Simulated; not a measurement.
Take MoSe₂ in the 2H-MoS2 type structure (space group P6_3/mmc, No. 194; a = 3.305 Å, c = 13.096 Å; layered, stacked along the Cartesian z axis) as the base.

Computed with r2SCAN+rVV10 (PAW, scalar-relativistic without spin-orbit coupling).

Base values:

The c/a ratio is 3.962. The smallest direct gap is 1.49 eV.

One thing is altered: a negative pressure, −1 GPa.

**Question.** What happens to the mean gap deformation potential ΔEg/Δln V?

**Answer.** The mean gap deformation potential ΔEg/Δln V amounts to +3.6 eV.

**Question.** What happens to the c/a ratio?

**Answer.** The c/a ratio increases by 0.089 (3.962 → 4.051).

**Question.** What happens to the smallest direct gap?

**Answer.** The smallest direct gap decreases by 0.016 eV to 1.48 eV.

Load acts through the strain it causes; cell and atoms are relaxed under it. Stability against distortions was not tested.
